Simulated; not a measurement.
Defect calculation: Ti on the B site (Ti_B) in zinc-blende BP

These are PBE, PAW (plane waves to 420 eV) values and carry that method's errors. The supercell holds 64 host sites (2×2×2 repeats of the unit cell), with a 2×2×2 shifted k-point sampling for the final energies. Site at the start: the B site. Finite-size correction: monopole term and site-potential alignment. Dielectric constants: PBE linear response of the host. Host gap at this level: 1.25 eV. Finite-size and sampling errors can reach tenths of an eV here. Levels are measured in PBE's own, too narrow, gap. Spin–orbit coupling is left out, and no Hubbard U is applied to the open shells. Each state is the lowest found from its start.

Formation energies E_f are given with the Fermi level at the valence-band maximum. Chemical conditions: B-rich (Δμ(B) = -0.24 eV, Δμ(Ti) = -2.71 eV, bounded by B6P (R-3m), TiB2 (P6/mmm); only phases computed here count, gases as isolated molecules at 0 K); P-rich (Δμ(B) = -0.86 eV, Δμ(Ti) = -1.81 eV, bounded by Ti7P4 (C2/m); only phases computed here count, gases as isolated molecules at 0 K). Reference phases: B: alpha boron, Ti: hcp Ti. The P-rich limit for Ti rests on the metal-rich Ti7P4 alone. Phosphides richer in P, such as TiP, should hold the chemical potential of Ti lower, so the P-rich formation energies are too low and don't show which condition favours the defect. The transition level doesn't depend on this.

| charge | moment (μB) | largest move off a lattice site (Å) | image correction with alignment (eV) | E_f, B-rich (eV) | E_f, P-rich (eV) | above the lowest spin state (eV) |
|---|---|---|---|---|---|---|
| +2* | fractional | 0.39 | – | – | – | 0.00 |
| +1 | not spin-polarised | 0.32 | 0.47 | 5.99 | 4.48 | 0.00 |
| 0 | 1.0 | 0.31 | 0.00 | 6.50 | 4.99 | 0.00 |
| −1† | 2.0 | 0.30 | -0.07 | – | – | 0.00 |
| −1† | not spin-polarised | 0.33 | -0.08 | – | – | 0.28 |

* At this level the carrier isn't localised at the defect: at charge +2 holes occupy the valence band. Such a state is shallow or no state of the defect, and this cell gives it no level.

† Not settled in this cell, so no level is given: charge −1: level within 0.1 eV of a band edge or past it.

Starting moments that weren't kept: charge +2 began with 1 μB and ended with 0.4.

Transition levels above the valence-band maximum: ε(+1/0) = 0.51 eV. On the lower envelope of the bound states, inside the gap: (+1/0) at 0.51 eV.

Flagged in the runs: a doubtful potential alignment.
